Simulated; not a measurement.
Base system: MoS$_{2}$ in the 2H-MoS2 type structure (space group P6_3/mmc, No. 194; a = 3.109 Å, c = 11.709 Å; layered, stacked along the Cartesian z axis).

The change: a free-standing slab of 2 layers (6 atoms, 3 a layer) is cut normal to the stacking axis, with 15 Å of vacuum and the in-plane cell relaxed.

Levels (PAW): PBEsol-D3(BJ) (420 eV, spin-orbit coupling left out); r2SCAN (500 eV, no spin-orbit coupling); HSE06 (420 eV, without spin-orbit coupling).

One geometry, relaxed with PBEsol-D3(BJ), under each level:

| level | band gap | lowest conduction level above the VBM at special points |
|---|---|---|
| PBEsol-D3(BJ) | 1.02 eV | K 1.27 eV; M 1.85 eV; Γ 2.28 eV |
| r2SCAN | 1.18 eV | K 1.38 eV; M 1.98 eV; Γ 2.44 eV |
| HSE06 | 1.63 eV | K 1.80 eV; M 2.53 eV; Γ 3.03 eV |

Single points use the geometry relaxed with PBEsol-D3(BJ). HSE06 was sampled on its mesh, a few special points and the semilocal edge points, so its gap is an upper bound. No phonon test of stability was made. k-point labels follow each cell's own Brillouin zone.
